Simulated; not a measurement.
Base system: HgSe in the zinc blende structure (space group F-43m, No. 216; a = 6.133 Å). Axes: x, y, z lie along the cube axes.

Calculations: plane-wave PAW DFT at the PBEsol level (unnamed code 420 eV), scalar-relativistic without spin-orbit coupling.

Modification: a pure shear with ε_xz = ε_zx = -0.0365, atoms relaxed at fixed cell.

Task: Predict the largest internal atomic displacement (beyond the uniform strain, with the mean displacement of the two atoms set to zero) and the energy relative to the base.

Result: The largest internal atomic displacement is 0.053 Å; the energy grows by 11 meV/atom.

At this level the unstrained base has no gap: its filled and empty bands touch at Γ. Only the modified cell carries an imposed strain. Stability against distortions was not tested. The final runs are not spin-polarised.
